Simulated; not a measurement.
System: CsCl-type TiOs. Method: PBE (PAW).

Numerical settings: plane-wave cutoff 500 eV, no spin polarisation, scalar-relativistic PAW data made under PBE.

Computed at the level's own relaxed cell.

Task: What does this level give for the volume per atom and lattice parameter a?

Result: 
- volume per atom = 14.81 Å³/atom
- lattice parameter a = 3.094 Å

Spin–orbit coupling is not included.

Static lattice: no zero-point or thermal effects.

Computing time: roughly 30 core-seconds.
